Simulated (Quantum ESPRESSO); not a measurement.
Worked example: self-consistent single point of AgCl (Fm-3m, 2 atoms in the cell) in Quantum ESPRESSO

Method: PBEsol, PseudoDojo standard norm-conserving (PBESOL) pseudopotentials (plane waves; Quantum ESPRESSO).

This input was run:

```fortran
&control
   calculation = 'scf'
   prefix = 'agcl'
   outdir = './tmp/'
   pseudo_dir = './'
   tprnfor = .true.
   tstress = .true.
/
&system
   ibrav = 2
   celldm(1) = 10.4791549707
   nat = 2
   ntyp = 2
   ecutwfc = 85
   occupations = 'fixed'
   nbnd = 15
/
&electrons
   conv_thr = 1e-10
   mixing_beta = 0.4
/
ATOMIC_SPECIES
Ag   107.8682  Ag.upf
Cl    35.4500  Cl.upf
ATOMIC_POSITIONS crystal
Ag    0.0000000000    0.0000000000    0.0000000000
Cl    0.5000000000    0.5000000000    0.5000000000
K_POINTS automatic
10 10 10  0 0 0
```

Output, abridged:

```
     G-vector sticks info
     --------------------
     sticks:   dense  smooth     PW     G-vecs:    dense   smooth      PW
     Sum        1285    1285    379                30467    30467    4909

     bravais-lattice index     =            2
     lattice parameter (alat)  =      10.4792  a.u.
     unit-cell volume          =     287.6860 (a.u.)^3
     number of atoms/cell      =            2
     number of atomic types    =            2
     number of electrons       =        26.00
     number of Kohn-Sham states=           15
     kinetic-energy cutoff     =      85.0000  Ry
     charge density cutoff     =     340.0000  Ry
     scf convergence threshold =      1.0E-10
     mixing beta               =       0.4000
     number of iterations used =            8  plain     mixing
     Exchange-correlation= PBESOL
                           (   1   4  10   8   0   0   0)

     crystal axes: (cart. coord. in units of alat)
               a(1) = (  -0.500000   0.000000   0.500000 )
               a(2) = (   0.000000   0.500000   0.500000 )
               a(3) = (  -0.500000   0.500000   0.000000 )

     reciprocal axes: (cart. coord. in units 2 pi/alat)
               b(1) = ( -1.000000 -1.000000  1.000000 )
               b(2) = (  1.000000  1.000000  1.000000 )
               b(3) = ( -1.000000  1.000000 -1.000000 )

     ./Ag.upf
     Pseudo is Norm-conserving + core correction, Zval = 19.0
     Using radial grid of 1538 points,  6 beta functions with:

     ./Cl.upf
     Pseudo is Norm-conserving + core correction, Zval =  7.0
     Using radial grid of 1028 points,  6 beta functions with:

     atomic species   valence    mass     pseudopotential
     Ag               19.00   107.86820     Ag( 1.00)
     Cl                7.00    35.45000     Cl( 1.00)

     48 Sym. Ops., with inversion, found

   Cartesian axes

     site n.     atom                  positions (alat units)
         1        Ag     tau(   1) = (   0.0000000   0.0000000   0.0000000  )
         2        Cl     tau(   2) = (  -0.5000000   0.5000000   0.5000000  )

     number of k points=    47
                       cart. coord. in units 2pi/alat
        k(    1) = (   0.0000000   0.0000000   0.0000000), wk =   0.0020000
        k(    2) = (  -0.1000000   0.1000000  -0.1000000), wk =   0.0160000
        k(    3) = (  -0.2000000   0.2000000  -0.2000000), wk =   0.0160000
   [... 44 lines left out ...]

     Dense  grid:    30467 G-vectors     FFT dimensions: (  45,  45,  45)

     Initial potential from superposition of free atoms

     starting charge      25.9996, renormalised to      26.0000

     Self-consistent Calculation

     iteration #  1     ecut=    85.00 Ry     beta= 0.40
     Davidson diagonalization with overlap
     ethr =  1.00E-02,  avg # of iterations =  3.7

     Threshold (ethr) on eigenvalues was too large:
     Diagonalizing with lowered threshold

     Davidson diagonalization with overlap
     ethr =  1.40E-04,  avg # of iterations =  4.2

     total energy              =    -342.55886283 Ry
     estimated scf accuracy    <       0.03710234 Ry

     iteration #  2     ecut=    85.00 Ry     beta= 0.40
     Davidson diagonalization with overlap
     ethr =  1.43E-04,  avg # of iterations =  2.1

     total energy              =    -342.56709125 Ry
     estimated scf accuracy    <       0.00283841 Ry

     iteration #  3     ecut=    85.00 Ry     beta= 0.40
     Davidson diagonalization with overlap
     ethr =  1.09E-05,  avg # of iterations =  2.6

     total energy              =    -342.56716667 Ry
     estimated scf accuracy    <       0.00063396 Ry

   [... 5 blocks of this kind left out ...]

     iteration #  9     ecut=    85.00 Ry     beta= 0.40
     Davidson diagonalization with overlap
     ethr =  3.02E-11,  avg # of iterations =  2.0

     total energy              =    -342.56721206 Ry
     estimated scf accuracy    <          1.1E-09 Ry

     iteration # 10     ecut=    85.00 Ry     beta= 0.40
     Davidson diagonalization with overlap
     ethr =  4.32E-12,  avg # of iterations =  2.0

     End of self-consistent calculation

          k = 0.0000 0.0000 0.0000 (  3839 PWs)   bands (ev):

   -81.6577 -45.2075 -45.2075 -45.2075  -7.0999   5.5638   5.5638   5.5638
     5.6029   5.6029   5.7135   5.7135   5.7135   8.7753  18.6173

          k =-0.1000 0.1000-0.1000 (  3779 PWs)   bands (ev):

   -81.6576 -45.2078 -45.2075 -45.2075  -7.0597   5.0542   5.0567   5.0567
     5.6013   5.6013   5.8303   6.3030   6.3030   9.2752  17.6435

   [... 45 blocks of this kind left out ...]

     highest occupied, lowest unoccupied level (ev):     8.0409    8.7753

!    total energy              =    -342.56721206 Ry
     estimated scf accuracy    <          4.4E-11 Ry

     The total energy is the sum of the following terms:
     one-electron contribution =    -181.28621986 Ry
     hartree contribution      =     100.66029328 Ry
     xc contribution           =     -54.89573612 Ry
     ewald contribution        =    -207.04554936 Ry

     convergence has been achieved in  10 iterations

     Forces acting on atoms (cartesian axes, Ry/au):

     atom    1 type  1   force =     0.00000000    0.00000000    0.00000000
     atom    2 type  2   force =     0.00000000   -0.00000000    0.00000000

     Total force =     0.000000     Total SCF correction =     0.000000

          total   stress  (Ry/bohr**3)                   (kbar)     P=      -26.39
  -0.00017940   0.00000000   0.00000000          -26.39        0.00        0.00
   0.00000000  -0.00017940  -0.00000000            0.00      -26.39       -0.00
   0.00000000  -0.00000000  -0.00017940            0.00       -0.00      -26.39

   JOB DONE.
```

The run converged in 10 iterations.

The starting cell comes from a database of computed structures (which also holds hypothetical and non-ambient phases and stackings), without a prior relaxation at this level.
